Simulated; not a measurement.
Surface: Si(100) 2x1 dimer surface, one row of 4 dimers, 5 layers, bottom layer H-capped and fixed, every top atom capped by H; cell 7.7 x 15.3 Å; two neighbouring H replaced by SH; about 5 Å thick over the host's atoms, 24 atoms held; the lower dihydride is canted and the layers over it are shifted sideways by a few tenths of an Å, alike in all states. Method: PBE-D3(BJ) (plane waves to 420 eV, PAW). k mesh 2 x 1 x 1. The slab states were run without spin polarisation. No Hubbard U. A thicker slab, a larger cell or a denser mesh can move such energies by a tenth of an eV or more. Electronic energies at 0 K: ends relaxed, saddle points by climbing-image NEB or a search from the band's top, no zero-point energy. The saddle order is not shown. The ends were relaxed from one prepared geometry each.

Structure at the top of the path for: the surface fragment of DMZ exchanges a second ligand with a neighbouring S-H group, starting from the surface left by an earlier step (DMZ exchanges a ligand with a surface S-H group and alkane forms), after CH4 has left.

```
CELL_PARAMETERS angstrom
      7.66716     0.00000     0.00000
      0.00000    15.33432     0.00000
      0.00000     0.00000    27.50000
ATOMIC_POSITIONS crystal
  Si 0.21874 0.04135 0.27641
  Si 0.22135 0.29019 0.27588
  Si 0.53227 0.04150 0.27646
  Si 0.53375 0.29151 0.27628
  Si 0.13972 0.16581 0.23156
  Si 0.13530 0.41592 0.23306
  Si 0.61286 0.16634 0.23203
  Si 0.61245 0.41753 0.23297
  Si 0.37652 0.16068 0.17793
  Si 0.37423 0.41171 0.17917
  Si 0.87571 0.16520 0.18653
  Si 0.87397 0.41528 0.18674
  Si 0.37521 0.03475 0.13023
  Si 0.37499 0.28583 0.13069
  Si 0.87505 0.04035 0.13591
  Si 0.87487 0.29056 0.13585
  Si 0.12500 0.06250 0.08644
  Si 0.12500 0.31250 0.08644
  Si 0.62500 0.06250 0.08644
  Si 0.62500 0.31250 0.08644
  H  0.10931 0.02534 0.03636
  H  0.12448 0.15942 0.07912
  H  0.10930 0.27535 0.03636
  H  0.12444 0.40943 0.07914
  H  0.64066 0.02534 0.03637
  H  0.62555 0.15942 0.07913
  H  0.64067 0.27534 0.03636
  H  0.62563 0.40943 0.07915
  H  0.60239 0.04101 0.32746
  H  0.14806 0.04150 0.32735
  H  0.15587 0.28505 0.32703
  H  0.60130 0.28984 0.32755
  Si 0.21530 0.54301 0.27564
  Si 0.21811 0.79096 0.27689
  Si 0.52999 0.54306 0.27713
  Si 0.53166 0.79115 0.27696
  Si 0.13653 0.66754 0.23139
  Si 0.13857 0.91597 0.23241
  Si 0.61186 0.66695 0.23208
  Si 0.61157 0.91604 0.23242
  Si 0.37516 0.66097 0.17822
  Si 0.37512 0.91069 0.17840
  Si 0.87370 0.66600 0.18634
  Si 0.87503 0.91524 0.18694
  Si 0.37487 0.53518 0.13044
  Si 0.37504 0.78510 0.13027
  Si 0.87504 0.54082 0.13597
  Si 0.87485 0.79095 0.13575
  Si 0.12500 0.56250 0.08644
  Si 0.12500 0.81250 0.08644
  Si 0.62500 0.56250 0.08644
  Si 0.62500 0.81250 0.08644
  H  0.10931 0.52534 0.03636
  H  0.12448 0.65942 0.07912
  H  0.10930 0.77535 0.03636
  H  0.12444 0.90943 0.07914
  H  0.64066 0.52534 0.03637
  H  0.62555 0.65942 0.07913
  H  0.64067 0.77534 0.03636
  H  0.62563 0.90943 0.07915
  H  0.14627 0.78947 0.32764
  H  0.60230 0.78989 0.32781
  S  0.58119 0.54960 0.35351
  S  0.13652 0.55657 0.35083
  H  0.06695 0.46056 0.36564
  Zn 0.84458 0.49700 0.35499
  C  0.94640 0.38322 0.38525
  H  0.87840 0.38712 0.42042
  H  0.88577 0.33296 0.36243
  H  0.08021 0.36154 0.39307
```

* **Forward barrier**: 0.94 eV
* **Backward barrier**: 1.94 eV
* **Path length**: 6.16 Å
* **Band iterations**: 11
* **Movable images**: 5
* **Barrier without the D3 term at these geometries**: 0.99 eV
* **Cost of this run**: roughly 40 core-minutes

Here DMZ is dimethylzinc.
